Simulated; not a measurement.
**Pressure series in CsPbCl3**

Start from CsPbCl$_{3}$ in the cubic perovskite structure (space group Pm-3m, No. 221).

CsPbCl$_{3}$ is taken in the cubic space group Pm-3m (No. 221), the cubic perovskite structure, Pearson symbol cP5. Conventional cell: a = b = c = 5.736 Å, α = β = γ = 90.00°. Cs on 1a is coordinated by 12 Cl at 4.056 Å (cuboctahedral). Pb on 1b is coordinated by 6 Cl at 2.868 Å (octahedral). Cl on 3c sees 2 Pb at 2.868 Å and 4 Cs at 4.056 Å (octahedral). (Neighbours: up to the widest gap in distance over summed covalent radii, below 1.35, at either atom; cation-cation and far metal-metal contacts left out.)

Cell and atoms are relaxed at each pressure.

Calculations: PBE/PAW, no spin-orbit coupling.

```json
[
 {"variant": "base", "band gap": "2.21 eV", "density": "3.93 g/cm³"},
 {"variant": "pressure −2 GPa", "band gap": "2.55 eV", "density": "___"},
 {"variant": "pressure −1 GPa", "band gap": "2.38 eV", "density": "___"},
 {"variant": "pressure 3 GPa", "band gap": "1.75 eV", "density": "4.37 g/cm³"},
 {"variant": "pressure 7 GPa", "band gap": "___", "density": "4.80 g/cm³"},
 {"variant": "pressure 15 GPa", "band gap": "0.33 eV", "density": "5.44 g/cm³"},
 {"variant": "pressure 30 GPa", "band gap": "zero", "density": "6.29 g/cm³"},
 {"variant": "pressure 50 GPa", "band gap": "zero", "density": "7.14 g/cm³"},
 {"variant": "pressure 75 GPa", "band gap": "zero", "density": "7.99 g/cm³"},
 {"variant": "pressure 100 GPa", "band gap": "zero", "density": "8.67 g/cm³"}
]
```

Q: Fill in the withheld entries from the trend.

A: 
- pressure −2 GPa, density: 3.48 g/cm³
- pressure −1 GPa, density: 3.73 g/cm³
- pressure 7 GPa, band gap: 1.22 eV

A case with no gap was solved on a k-mesh chosen for an insulator, which is coarse for it. Spin-orbit coupling, missing from the scalar runs, can matter with Pb. Load acts through the strain it causes; cell and atoms are relaxed under it. Stability against distortions was not tested. Competing high-pressure phases were not computed. The final runs are not spin-polarised. Many cubic perovskites are stable only at high temperature; tilts and polar distortions were not tested. This is not the structure that CsPbCl3 has at room temperature and ambient pressure. The zero or small gap of CsPbCl3 under pressure 30 GPa and CsPbCl3 under pressure 50 GPa can change with the level of theory.
